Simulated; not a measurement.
Structures of equal composition on the (113) surface of silicon: 1 pair of surface atoms bonded, Ge on one of 4 surface atoms, H on every dangling bond; 1 pair of surface atoms bonded, Ge on one of 4 atoms of the third shell, H on every dangling bond. The slabs share one bottom face, and each structure is named by its start. These are constructed structures in small cells; real faces may alloy, dewet or reconstruct in larger ones, and not all known structures of the face are among them. Slabs of about 17 Å, Fermi-Dirac smearing of 0.025 eV. Bottom of the slabs: built like the top, H on every dangling bond, free. Relaxed from the named starts with such symmetry as they have, on meshes of like density; energies extrapolated to zero smearing; spin only where a row says so; no spin-orbit coupling, no U. Brackets mark spin-polarised runs, whose order is one that fits the cell. Where a second, spin-polarised start was run, the lower counts.

The numbers are results of PBE (plane waves to 420 eV, PAW), not measurements.

Q: Rank these by energy per 1x1 cell (lowest first), as PBE gives it.

A: 1 pair of surface atoms bonded, Ge on one of 4 atoms of the third shell, H on every dangling bond (0.000 eV, gap 1.00 eV on the mesh), 1 pair of surface atoms bonded, Ge on one of 4 surface atoms, H on every dangling bond (0.037 eV, gap 1.02 eV on the mesh)…
